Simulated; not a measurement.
A 142-atom cell of Ti vacancy + Si vacancy in TiSi2 (Cmcm), charge 0, off equilibrium (a step of a relaxation). Computed with PBE, PAW (plane waves to 420 eV). 3×3×4 shifted k-points, no spin polarisation. The relaxation began from host sites. No random moves were made, so the site's symmetry is held.

```
142
Lattice="14.186 0.000 0.000 0.000 13.563 0.000 0.000 0.000 10.740" Properties=species:S:1:pos:R:3 pbc="T T T"
Ti    -0.002    12.174     0.881
Ti     1.760     5.378     0.842
Ti     1.766     8.178     2.685
Si     0.053     3.306     0.962
Si     0.038     5.898     2.685
Si     0.006     7.536     0.906
Si     0.000    10.185     2.685
Si     1.681     0.904     0.947
Si     1.771    10.176     0.900
Si     1.726    12.840     2.685
Ti     0.003     1.407     6.296
Ti    -0.002    12.174     4.489
Ti     1.760     5.378     4.528
Ti     1.768     8.181     6.268
Si     0.053     3.306     4.408
Si    -0.009     5.949     6.269
Si     0.006     7.536     4.464
Si     0.000    10.193     6.260
Si     1.681     0.904     4.423
Si     1.773     3.376     6.242
Si     1.771    10.176     4.470
Si     1.771    12.834     6.234
Ti     0.003     1.407     9.814
Ti     0.001    12.203     8.055
Ti     1.778     5.377     8.055
Ti     1.768     8.181     9.842
Si     0.011     3.400     8.055
Si    -0.009     5.949     9.841
Si    -0.002     7.566     8.055
Si     0.000    10.193     9.850
Si     1.783     0.830     8.055
Si     1.773     3.376     9.868
Si     1.765    10.175     8.055
Si     1.771    12.834     9.876
Ti     3.595     1.335     2.685
Ti     3.545    12.182     0.905
Ti     5.319     5.378     0.900
Ti     5.312     8.178     2.685
Si     3.482     3.364     0.957
Si     3.491     5.905     2.685
Si     3.529     7.543     0.909
Si     3.542    10.178     2.685
Si     5.324     0.801     0.890
Si     5.290     3.382     2.685
Si     5.314    10.171     0.895
Si     5.326    12.767     2.685
Ti     3.543     1.368     6.257
Ti     3.545    12.182     4.465
Ti     5.319     5.378     4.470
Ti     5.311     8.180     6.261
Si     3.482     3.364     4.413
Si     3.545     5.962     6.267
Si     3.529     7.543     4.461
Si     3.539    10.189     6.264
Si     5.324     0.801     4.480
Si     5.274     3.383     6.228
Si     5.314    10.171     4.475
Si     5.317    12.759     6.269
Ti     3.543     1.368     9.852
Ti     3.535    12.181     8.055
Ti     5.314     5.370     8.055
Ti     5.311     8.180     9.849
Si     3.530     3.367     8.055
Si     3.545     5.962     9.842
Si     3.541     7.574     8.055
Si     3.539    10.189     9.846
Si     5.310     0.806     8.055
Si     5.274     3.383     9.882
Si     5.312    10.174     8.055
Si     5.317    12.759     9.841
Ti     7.090     1.396     2.685
Ti     7.094    12.165     0.895
Ti     8.861     5.381     0.889
Ti     8.864     8.178     2.685
Si     7.088     3.381     0.899
Si     7.091     5.977     2.685
Si     7.087     7.579     0.893
Si     7.092    10.173     2.685
Si     8.869     0.804     0.895
Si     8.873     3.390     2.685
Si     8.870    10.174     0.892
Si     8.869    12.762     2.685
Ti     7.095     1.395     6.273
Ti     7.094    12.165     4.475
Ti     8.861     5.381     4.481
Ti     8.864     8.181     6.265
Si     7.088     3.381     4.471
Si     7.085     5.974     6.266
Si     7.087     7.579     4.476
Si     7.091    10.175     6.266
Si     8.869     0.804     4.475
Si     8.873     3.391     6.266
Si     8.870    10.174     4.477
Si     8.875    12.764     6.267
Ti     7.095     1.395     9.837
Ti     7.096    12.166     8.055
Ti     8.864     5.377     8.055
Ti     8.864     8.181     9.844
Si     7.068     3.385     8.055
Si     7.085     5.974     9.844
Si     7.085     7.581     8.055
Si     7.091    10.175     9.844
Si     8.883     0.812     8.055
Si     8.873     3.391     9.843
Si     8.872    10.174     8.055
Si     8.875    12.764     9.843
Ti    10.645     1.383     2.685
Ti    10.642    12.174     0.905
Ti    12.406     5.370     0.904
Ti    12.415     8.171     2.685
Si    10.655     3.374     0.908
Si    10.635     5.962     2.685
Si    10.641     7.573     0.896
Si    10.641    10.174     2.685
Si    12.519     0.885     0.941
Si    12.475     3.310     2.685
Si    12.414    10.173     0.900
Si    12.461    12.827     2.685
Ti    10.648     1.388     6.252
Ti    10.642    12.174     4.465
Ti    12.406     5.370     4.465
Ti    12.418     8.181     6.264
Si    10.655     3.374     4.462
Si    10.642     5.971     6.262
Si    10.641     7.573     4.473
Si    10.645    10.185     6.266
Si    12.519     0.885     4.429
Si    12.457     3.398     6.227
Si    12.414    10.173     4.470
Si    12.415    12.823     6.239
Ti    10.648     1.388     9.858
Ti    10.652    12.180     8.055
Ti    12.402     5.386     8.055
Ti    12.418     8.181     9.846
Si    10.672     3.383     8.055
Si    10.642     5.971     9.848
Si    10.641     7.578     8.055
Si    10.645    10.185     9.844
Si    12.406     0.828     8.055
Si    12.457     3.398     9.883
Si    12.420    10.178     8.055
Si    12.415    12.823     9.871
```

Which atoms (counted from 1) feel the largest forces, and how much energy is released by the end of this relaxation?


| atom | Fx | Fy | Fz | size (eV/Å) |
|---|---|---|---|---|
| Si8 | -0.06 | 0.23 | 0.23 | 0.33 |
| Si19 | -0.06 | 0.23 | -0.23 | 0.33 |
Relaxation lowers the energy by 0.094 eV.
